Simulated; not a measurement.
**Ba(Zr,Hf)O3: Ba$_{2}$HfZrO$_{6}$**

A 20-atom cell of Ba(Zr,Hf)O3 started in the perovskite structure, site fractions Zr 0.500, Hf 0.500, short-range order +0.33 among the nearest mixed sites of the first mixed sublattice (0 is random, a negative value favours unlike neighbours), space group P2/c at the end, an ordered arrangement with Zr and Hf layers alternating along the third cell vector.

Level of theory: PBE (plane waves to 420 eV, PAW). Scalar-relativistic, without spin–orbit coupling; PBE gaps are too small against experiment. Its k-point mesh 4×4×3, Fermi–Dirac width 0.01 eV.

The volume per atom is 15.00 Å³ and the Ba–O bonds (within 1.22 times the sum of covalent radii) is 2.982 Å on average, from 2.955 to 3.010 (48). The Ba–Zr distance, a contact between cations and not a bond, (within 1.22 times the sum of covalent radii) is 3.654 Å on average, from 3.654 to 3.655 (16). The Ba–Hf distance, likewise between cations, (within 1.22 times the sum of covalent radii) is 3.650 Å on average, from 3.649 to 3.650 (16) and the O–Zr bonds (within 1.22 times the sum of covalent radii) is 2.111 Å on average, from 2.109 to 2.117 (12). The PBE gap over the mesh and listed points off it comes out as 3.30 eV.

```
CELL_PARAMETERS angstrom
      4.21757     4.21706     0.00001
     -4.21754     4.21702    -0.00002
      0.00003    -0.00001     8.43352
ATOMIC_POSITIONS crystal
  Ba 0.99794 0.00035 0.99784
  Ba 0.99797 0.00033 0.49883
  Ba 0.49795 0.50023 0.99787
  Ba 0.49796 0.50024 0.49881
  Zr 0.49796 0.00024 0.24836
  Hf 0.49796 0.00026 0.74836
  Zr 0.99796 0.50027 0.24834
  Hf 0.99796 0.50029 0.74834
  O  0.49360 0.99678 0.99741
  O  0.50236 0.00377 0.49932
  O  0.00238 0.50366 0.99741
  O  0.99359 0.49668 0.49932
  O  0.24810 0.75010 0.25236
  O  0.24796 0.75024 0.74454
  O  0.74770 0.25050 0.24440
  O  0.74807 0.25012 0.75221
  O  0.24776 0.25009 0.24882
  O  0.24801 0.25024 0.74795
  O  0.74812 0.75045 0.24794
  O  0.74793 0.75016 0.74881
```
